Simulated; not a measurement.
Structure of liquid or glassy (it is in mid-quench) carbon (C192) (periodic cell): The frame is taken from the quench, at a set temperature of 3262 K (mean kinetic temperature of the ramp that ends there 3852 K), run with the CHGNet potential and a short-range wall. The volume is set by the preparation, not predicted. It is a model cell: composition and starting density were chosen by hand, and all elements were melted together. Levels lie close to the Fermi energy in this frame, and no moments were tried. The stretch lasted under a few ps.

```
C
1.0
   12.11983     0.00000     0.00000
    0.00000    12.11983     0.00000
    0.00000     0.00000    12.11983
C
192
Cartesian
  1.31031   2.75331   3.72660
  5.43446  11.82496   5.07300
  8.92169   3.49878   4.15188
  9.70637   9.94250   4.20736
 10.87346   1.49513  11.65570
  1.13228   7.31103   0.60214
 11.91585   0.74598   2.37003
  1.71579  11.13696   0.35340
  6.31794  11.82776   0.51277
 10.00030  10.50024   0.79738
  6.53393   0.87368   8.00409
  3.78466   0.49365  12.11332
 10.61809   7.88670   8.53226
  4.78498   4.80115   7.69996
  4.61426   4.61484   3.83639
  3.69130   0.91271   1.27749
  8.62839   1.97877   7.89831
  0.55819   3.76362   3.35894
 10.55516  10.04852   8.47452
  4.99960   0.06502  11.95422
  5.30016   6.65409   8.11071
  4.02019   3.69647   2.67276
  9.64053   6.30455  11.56189
  1.42818   0.33548   8.65072
 12.04349   5.04591   4.32683
  1.00814   6.02108   2.35792
  0.06701   4.88431  10.73913
 11.57417   2.68322  11.39210
  1.87848   3.22558  12.09963
  5.79173   4.57561   4.37810
 11.35997   3.78535  10.57357
  2.26349   6.52147   6.70549
  3.37947   8.61164   5.70893
  5.87379  11.77864   8.76233
  1.96298   3.77496   1.30977
  3.16816   8.58229   4.37118
  1.80256  10.35137   6.92087
 11.49004  11.71408   8.30077
  1.43188  12.10772   1.37933
  2.55879   4.68550   8.52236
  3.01958   9.38257  10.28328
  9.93950  10.48147   9.74063
 11.28202   4.81565   9.44282
  6.74143   9.57850   7.51522
  8.21885   2.78475  11.49739
  8.42481   1.44779  10.90547
  4.90963   8.69267  11.52843
  3.13747   1.20218   6.91162
  7.23761   8.36056  10.97402
  8.33353   8.69876   9.72712
 11.83902  11.33984   6.78111
  5.92998  10.84127   4.27858
  6.69837   5.64299   6.41001
  5.51828   5.83347   0.99947
  1.39309   3.11796   6.24921
  0.62291   7.66128   3.88517
 11.75481   7.12452   0.51616
 11.56069   0.80215   3.71147
 10.80252   8.28294   0.97731
  7.38591   5.04991  11.43198
  2.31612   1.00093   2.06334
  9.09617  10.78334   1.97039
 10.31408   0.27649   8.76551
  6.94741   8.31310   6.78511
  8.51116   5.92378   0.15980
 10.93446   9.62376   0.95545
  9.78114   7.59271   1.48103
  2.51675   0.31089  11.64332
  8.66832  10.02284   0.06334
  2.78970   5.53725   5.54052
  1.35159   8.69343  12.11912
  9.27283   7.53084   9.39635
  1.17783   4.43862   2.28154
  7.91370   9.47310   8.17909
 11.33829   1.71763   1.68617
 10.77123   2.30520   7.05649
  0.88888   2.45765   4.91272
  1.70780   5.85306   8.11020
  2.53034   3.65641  10.77605
  1.81371   8.13661   3.56993
  5.96591   7.07564   1.32010
  0.60325  10.29800   6.41096
  8.77809   9.93511  10.64365
  7.74505   0.98923   8.65988
  4.15561   8.11067   2.59269
 10.30326   1.80760   0.77178
  2.30911   6.57247   1.40005
  2.09788   3.21946   8.35638
  5.31509  11.17841  10.45187
  4.29637   9.63444   6.04707
  4.97962   0.38644   2.46288
  8.94986   9.25590   6.31689
  5.73532  10.94715   7.64382
  7.26825  10.48559   0.50549
  7.69457   6.55344   2.03921
  3.68609   4.97682   8.23187
 10.99255  12.08837   6.08837
  1.25311   1.83089  10.41955
  5.68174   4.80750   6.45457
  9.69255   0.92863  11.00570
  1.29508   9.84609   0.72850
  9.58923  10.91694   3.20356
 10.18840  11.90712   9.96956
  2.25305   8.30155   8.02340
  9.28466   4.18728   7.22900
  8.95821   7.43189   2.54211
  8.14723   8.05690   5.98254
  2.27727   4.05981   5.77513
  8.81217  10.27753   5.29953
  2.49775   8.35701  11.16163
 11.00428   5.56188   8.39327
  6.39667   1.01207   6.43649
 11.47770   7.94743   4.38061
  7.38646   9.29649   0.03466
  5.17115  11.85194   6.55125
  6.67242  11.37303   2.69775
  1.68583   9.53033   8.23541
  5.55373   3.69560   5.47165
  6.58763  11.54342   9.85608
  8.67876  11.74327   5.44869
 11.30416   9.15441   7.84069
  1.96685   1.20220   7.88054
  6.25756   6.87616   7.09692
  4.28439   5.22808   0.72949
 11.66618   7.70292   5.73985
 11.17542   6.43028  11.68491
  9.66117   5.29169   7.91635
  2.03268   7.20064  10.67849
  3.07212   5.76494   0.04481
  4.81716   8.18251   1.36959
  3.73411   2.54874   3.27736
  8.51334   2.66063   2.88551
 11.42321   1.49811   6.08239
  5.77707   6.90882   9.57483
  4.46509   9.70866  10.66068
  3.26881  10.71070   6.41668
  1.45176   2.48153   7.55080
  3.89026   5.19118   4.89080
  4.03749   2.04937   5.91555
 11.17661   6.71986   7.84887
  2.60247   7.59718   2.60169
  7.30078   3.98085   1.44558
  8.26039   7.14290   5.06112
 10.37333   3.81465   6.41511
  5.17834   9.64005   4.67045
  2.31034   2.73612   9.66152
 11.63140   6.41027   6.34467
  7.70080   5.12260   4.06455
  3.74744  12.08705   6.94524
  2.34299   1.99181   3.15961
 10.11604   8.67516   4.20777
  5.47939   1.31252   4.72793
  8.03948   4.21307   9.27370
  9.99918  11.99909   5.15404
  9.24909   7.51044   3.91606
  8.91666   2.49811   0.57938
  0.15894  11.71417   1.58905
  7.58722  10.49510   1.89057
  7.44899   5.85818   5.02910
  5.52897   2.20097   5.95531
  8.32123   3.02979   1.73545
  9.98268   1.51133   8.18337
  1.73993   9.99880   9.82565
  4.51054   8.95038   3.83483
  3.97081   8.00575   0.03349
  9.14307   6.44580  10.02899
  7.55560   5.24305   2.66162
  5.01260   1.42099   3.31749
  7.61433   0.66785   5.85634
  0.68098   6.13793   3.65946
 10.32013   0.17760   3.87552
 11.60504   9.31353   6.52348
  8.66994   5.40782   9.08854
  9.04167   9.59139   7.57833
  3.43998   4.33256   1.71395
  9.91883   3.78963   5.09179
  6.24886   0.12155   1.83241
 11.53944   4.93699   5.62716
  7.80290   3.87002  10.75001
  6.62098   4.59853   0.34878
  1.42585  11.42430   9.61691
  2.53490   7.80211   6.65337
  8.22793   3.30727   7.85088
  7.55943   0.72400   9.87264
  0.12499  10.31827   1.55660
 11.78590   1.58232   4.77168
  6.09986   7.82320  10.51691
  0.84468   2.13733  11.71399
  2.00532   7.11252   9.04736
  1.43814   4.71146  11.28582
  2.20315   5.82121  11.12907
  1.82115   0.56635  10.48828
```

Calculation: PBE-D3(BJ), scalar-relativistic without spin-orbit coupling (plane waves to 420 eV, PAW). Sampling: one k-point at (1/4, 1/4, 1/4); Fermi-Dirac width 0.1 eV; no spin polarisation. One k-point is coarse where levels lie close to the Fermi energy, as here: forces can move by some tenths of an eV/Å on a denser mesh.

**Question.** What static pressure (without the ions' kinetic part) does the frame have on this sampling and cutoff?

**Answer.** 3.99 GPa

**Question.** What forces act on the atoms?

**Answer.** 
| atom | Fx | Fy | Fz |
|---|---|---|---|
| C1 | 2.25 | -0.19 | -2.62 |
| C2 | 1.34 | 3.74 | 0.16 |
| C3 | 1.99 | -1.31 | 0.00 |
| C4 | -3.57 | 3.18 | -0.50 |
| C5 | -2.67 | -0.98 | -2.00 |
| C6 | -1.79 | 2.53 | -0.30 |
| C7 | -1.60 | 0.15 | -1.21 |
| C8 | 5.14 | 2.76 | -0.73 |
| C9 | -3.29 | 0.90 | -3.12 |
| C10 | -10.94 | 2.28 | -0.10 |
| C11 | -1.28 | -2.01 | -1.15 |
| C12 | -1.99 | 2.39 | 3.40 |
| C13 | 0.50 | -1.84 | -2.21 |
| C14 | 7.70 | 3.27 | -3.34 |
| C15 | -5.42 | 1.54 | -2.52 |
| C16 | -0.64 | -0.52 | 7.39 |
| C17 | 0.48 | -3.65 | 4.37 |
| C18 | -1.58 | 6.30 | -2.26 |
| C19 | -3.00 | 5.89 | 2.26 |
| C20 | 9.62 | -6.59 | -5.87 |
| C21 | 2.50 | -0.61 | 6.07 |
| C22 | 2.65 | 2.06 | 5.15 |
| C23 | 0.46 | -0.63 | -2.12 |
| C24 | -1.91 | -5.31 | 0.95 |
| C25 | 2.63 | -2.19 | -1.51 |
| C26 | 4.14 | -8.05 | -2.87 |
| C27 | -0.64 | 1.88 | -0.32 |
| C28 | 0.60 | -0.95 | -2.59 |
| C29 | -1.65 | 0.80 | -0.39 |
| C30 | 6.07 | -3.57 | 1.09 |
| C31 | -1.13 | 0.68 | -0.97 |
| C32 | 0.23 | -5.73 | -1.68 |
| C33 | -4.19 | -3.73 | 1.85 |
| C34 | -0.39 | 1.01 | -5.58 |
| C35 | 4.70 | 1.35 | -0.39 |
| C36 | -2.00 | 0.52 | 2.00 |
| C37 | 6.56 | -1.12 | 2.93 |
| C38 | 0.00 | -2.44 | -4.33 |
| C39 | 3.94 | 1.63 | 0.51 |
| C40 | -10.91 | -2.49 | -0.56 |
| C41 | 1.50 | 3.22 | 2.40 |
| C42 | -0.79 | 0.40 | 5.76 |
| C43 | 3.60 | -2.22 | 4.68 |
| C44 | -4.95 | 2.28 | -0.58 |
| C45 | 1.16 | -3.50 | -2.52 |
| C46 | 0.46 | -1.79 | -1.83 |
| C47 | 2.65 | 0.62 | -4.14 |
| C48 | 2.53 | -1.11 | 0.19 |
| C49 | 2.11 | 2.15 | -0.42 |
| C50 | -1.51 | 0.39 | 4.28 |
| C51 | -0.58 | 1.51 | 3.53 |
| C52 | 0.34 | 1.21 | -1.65 |
| C53 | 2.27 | 6.42 | -2.94 |
| C54 | 2.13 | -1.85 | -1.81 |
| C55 | -0.42 | -1.68 | -4.68 |
| C56 | -3.16 | -2.99 | 1.46 |
| C57 | 2.58 | 2.21 | 0.39 |
| C58 | -2.60 | -1.49 | -0.98 |
| C59 | 0.61 | -4.84 | -0.06 |
| C60 | 2.65 | 1.71 | 1.91 |
| C61 | 1.75 | -0.84 | -2.17 |
| C62 | -1.91 | -0.64 | -0.86 |
| C63 | 4.53 | 4.21 | -5.47 |
| C64 | -2.22 | -4.39 | 0.04 |
| C65 | -1.12 | 0.81 | -1.72 |
| C66 | 7.76 | 1.23 | 2.71 |
| C67 | -0.16 | 2.01 | 1.67 |
| C68 | -2.01 | -5.27 | -2.47 |
| C69 | 2.28 | 0.67 | -6.92 |
| C70 | -4.21 | -3.80 | 4.58 |
| C71 | 3.28 | -2.25 | 1.49 |
| C72 | 4.06 | 11.03 | -4.18 |
| C73 | -2.76 | 2.26 | -1.76 |
| C74 | -0.67 | -0.73 | 6.86 |
| C75 | -2.46 | 1.26 | -0.25 |
| C76 | 1.93 | -2.00 | -1.45 |
| C77 | -3.86 | -3.52 | 9.43 |
| C78 | 2.89 | 4.84 | 0.26 |
| C79 | -0.31 | -1.45 | 1.90 |
| C80 | 7.50 | 2.48 | -0.19 |
| C81 | 0.48 | -0.64 | 0.84 |
| C82 | -5.82 | 0.41 | -2.93 |
| C83 | 6.18 | -0.14 | -4.61 |
| C84 | -0.64 | 5.48 | -8.13 |
| C85 | -1.05 | 2.57 | 0.63 |
| C86 | -2.26 | 2.76 | 1.89 |
| C87 | -6.41 | 2.80 | 0.97 |
| C88 | 2.89 | 5.83 | 7.64 |
| C89 | -1.13 | -0.46 | 3.25 |
| C90 | -1.71 | 2.44 | -1.26 |
| C91 | -3.30 | 5.51 | -5.33 |
| C92 | 0.47 | -0.19 | -5.04 |
| C93 | 2.31 | -4.09 | -2.74 |
| C94 | -2.73 | 8.27 | 1.85 |
| C95 | 0.39 | -0.18 | -1.87 |
| C96 | 5.60 | 0.18 | -1.26 |
| C97 | 0.10 | 2.37 | 0.79 |
| C98 | 3.29 | -0.58 | -5.12 |
| C99 | -5.41 | -6.49 | 3.39 |
| C100 | 1.36 | -3.73 | -3.34 |
| C101 | -1.91 | 2.63 | -0.75 |
| C102 | 4.27 | 3.83 | 2.12 |
| C103 | -4.29 | -1.39 | 5.32 |
| C104 | -1.57 | -2.34 | 1.62 |
| C105 | -1.10 | 0.70 | 1.20 |
| C106 | -2.50 | -2.94 | -1.93 |
| C107 | -2.11 | 4.20 | 4.33 |
| C108 | 1.05 | 3.88 | 0.13 |
| C109 | 1.70 | 0.42 | -0.26 |
| C110 | 2.10 | 2.70 | 4.67 |
| C111 | -2.03 | -6.88 | 3.44 |
| C112 | 0.00 | -0.04 | 6.87 |
| C113 | -1.92 | 2.91 | -0.68 |
| C114 | 0.06 | -9.77 | -5.26 |
| C115 | 1.47 | -0.42 | -1.31 |
| C116 | 3.57 | -6.93 | 4.79 |
| C117 | 2.89 | -0.01 | 1.61 |
| C118 | 3.24 | -0.31 | 4.51 |
| C119 | 2.38 | 1.69 | 4.96 |
| C120 | -7.66 | 1.80 | 3.31 |
| C121 | -2.18 | -5.38 | 2.31 |
| C122 | 1.41 | 0.99 | -6.51 |
| C123 | 1.82 | 1.90 | -0.62 |
| C124 | -4.76 | -1.04 | 0.95 |
| C125 | -0.84 | -0.67 | 1.24 |
| C126 | -3.09 | -3.63 | -1.15 |
| C127 | -4.82 | -0.42 | 2.27 |
| C128 | -1.81 | -6.77 | -9.87 |
| C129 | 5.30 | 3.13 | 6.18 |
| C130 | 0.05 | -3.87 | -1.62 |
| C131 | -0.48 | -5.60 | 0.68 |
| C132 | 4.55 | -0.13 | 14.09 |
| C133 | -4.78 | -2.82 | 3.38 |
| C134 | -1.65 | 0.78 | -3.82 |
| C135 | -2.69 | 3.27 | -2.12 |
| C136 | -0.70 | 1.62 | 3.59 |
| C137 | -2.85 | 1.49 | -4.82 |
| C138 | 1.14 | 0.52 | -3.95 |
| C139 | -1.93 | 0.20 | 2.55 |
| C140 | 1.76 | 4.36 | -3.80 |
| C141 | 6.20 | 0.06 | -4.49 |
| C142 | -0.94 | 4.49 | 3.06 |
| C143 | 1.26 | -3.51 | -4.75 |
| C144 | 2.78 | -3.04 | -2.72 |
| C145 | 3.16 | 4.61 | 3.42 |
| C146 | -3.11 | 0.74 | 5.06 |
| C147 | -1.37 | 1.77 | 1.26 |
| C148 | -2.02 | -7.57 | -8.60 |
| C149 | 1.15 | -4.20 | -3.18 |
| C150 | 3.17 | -1.72 | -4.57 |
| C151 | 3.67 | -5.47 | -0.84 |
| C152 | -2.87 | -3.48 | -4.27 |
| C153 | -0.77 | -3.46 | -0.20 |
| C154 | 0.16 | 1.91 | 1.37 |
| C155 | -1.67 | 0.78 | 2.90 |
| C156 | 1.94 | 0.83 | 3.15 |
| C157 | -0.87 | -0.18 | 3.46 |
| C158 | 4.59 | 1.58 | 4.02 |
| C159 | 0.45 | 8.48 | 9.92 |
| C160 | -0.99 | -0.19 | -4.03 |
| C161 | -2.24 | 2.04 | -8.52 |
| C162 | -0.26 | 4.40 | -4.43 |
| C163 | 0.61 | 3.28 | -6.05 |
| C164 | -7.06 | -7.02 | -7.11 |
| C165 | -1.33 | -2.03 | 2.79 |
| C166 | -0.80 | -8.18 | 4.12 |
| C167 | -0.26 | -0.19 | -2.10 |
| C168 | -2.68 | 3.32 | 5.71 |
| C169 | 5.45 | -3.29 | -1.30 |
| C170 | -3.53 | 1.81 | 2.98 |
| C171 | -1.16 | -3.57 | -2.88 |
| C172 | 2.84 | -4.28 | -1.59 |
| C173 | 1.98 | 1.07 | 0.26 |
| C174 | 3.90 | 2.69 | 2.03 |
| C175 | -1.17 | 1.49 | -6.33 |
| C176 | -5.84 | -3.08 | -5.23 |
| C177 | -3.71 | 0.09 | 0.51 |
| C178 | -0.49 | 4.59 | 2.92 |
| C179 | 0.74 | 0.78 | -3.26 |
| C180 | -2.77 | 0.98 | 5.99 |
| C181 | 2.33 | 2.72 | 2.03 |
| C182 | 1.62 | 3.64 | 2.13 |
| C183 | 2.31 | 4.41 | 1.19 |
| C184 | -0.20 | -3.88 | 9.46 |
| C185 | -3.42 | -3.44 | -1.90 |
| C186 | 6.25 | 6.11 | 2.26 |
| C187 | -2.44 | -1.22 | -0.45 |
| C188 | -0.38 | 5.77 | 2.89 |
| C189 | -0.95 | -0.23 | -0.63 |
| C190 | -2.76 | -0.79 | -4.72 |
| C191 | 0.85 | 3.68 | 0.46 |
| C192 | -0.77 | -5.45 | 0.18 |
(forces in eV/Å)
